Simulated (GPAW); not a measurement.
## Several settings converged on KCl (Fm-3m, 2 atoms in the cell)

```
CELL_PARAMETERS angstrom
      0.00000     3.13557     3.13557
      3.13557     0.00000     3.13557
      3.13557     3.13557     0.00000
ATOMIC_POSITIONS crystal
  K  0.00000 0.00000 0.00000
  Cl 0.50000 0.50000 0.50000
```

Base method: PBE, GPAW PAW datasets PBE (gpaw-data 1.0.1) (plane waves; GPAW).

Base settings: mode = pw; ecut = 550 eV; xc = PBE; kpts = 6 6 6; mesh shift (steps) = 0 0 0; occupations.name = fermi-dirac; occupations.width = 0.02 eV; nbands = -6; convergence.density = 1e-05 e/electron; convergence.bands = -4.

Core times come from one kind of shared machine, to one figure; runs under 30 s give none.

**Zone-centre phonons against the cutoff**

In this ladder: occupations.width = 0 eV; symmetry.symmorphic = default; symmetry.tolerance = default; symmetry.point_group = false; displacement = 0.02 Å.

The mesh stays at the base's, so the ladder's end is converged at best in this setting alone.

Frequencies are those of the unrelaxed cell, without the LO-TO term of polar crystals. They carry noise from the finite-displacement forces: at 385 eV the three optical modes, equal by cubic symmetry, come out at 141.3, 142.5 and 143.7 cm⁻¹, and the acoustic ones, which should be zero, reach 28i cm⁻¹. Changes of a few cm⁻¹ along the ladder can therefore be noise and not an effect of the cutoff.

Only quantities that move along the ladder and can be compared are tabulated.

| ecut | highest zone-centre frequency (cm⁻¹) | core time / last (rough) |
|---|---|---|
| 275 eV | 143.9 | 0.6 |
| 385 eV | 143.7 | 1 |
| 470 eV | 143.3 | 0.9 |
| 550 eV | 140.5 | 1 |

Coarsest ecut that holds the highest zone-centre frequency within 2 cm⁻¹: not settled: the last two steps still differ by 2.8 cm⁻¹, over half the tolerance, so the ladder does not show it.

**The force threshold of a relaxation**

On KCl (I4mm, 2 atoms in the cell): one atom moved by 0.15 angstrom.

In this ladder: optimizer = LBFGS.

The mesh stays at the base's, so the ladder's end is converged at best in this setting alone.

Only quantities that move along the ladder and can be compared are tabulated.

```tsv
fmax	free energy less the last step's (meV/atom)	largest force left (eV/Å)	relaxation steps	core time / last (rough)
0.2 eV/Å	0.33	0.0442	2	0.3
0.1 eV/Å	0.33	0.0442	2	0.2
0.05 eV/Å	0.33	0.0442	2	0.3
0.03 eV/Å	0.00	0.0029	3	0.3
0.02 eV/Å	0.00	0.0029	3	0.3
0.005 eV/Å	0.00	0.0029	3	0.2
0.001 eV/Å	0.00	0.0010	21	1
```

Coarsest fmax that holds the largest force left within 0.02 eV/Å of the last step, with all finer ones: 0.03 eV/Å, at about 0.3 of the last step's time; the step before is off by 0.043 eV/Å.

Coarsest fmax that holds the free energy within 0.2 meV/atom of the last step, with all finer ones: 0.03 eV/Å, at about 0.3 of the last step's time; the step before is off by 0.33 meV/atom.

The forces carry noise here too: after three steps those on K and Cl are -0.0022 and 0.0029 eV/Å, though they should be equal and opposite. The threshold of 0.001 eV/Å is close to that noise, so its 21 steps, and the time that the others are compared with, need not be typical of a tight relaxation.

Two neighbours can agree and both be off: 0.2 eV/Å and 0.1 eV/Å differ by 0.00 meV/atom in the free energy, yet lie about 0.33 meV/atom from the last step.

On the base run: the starting cell has typed, rounded lattice constants, without a prior relaxation at this level. Its lattice was rescaled by up to half a per cent.
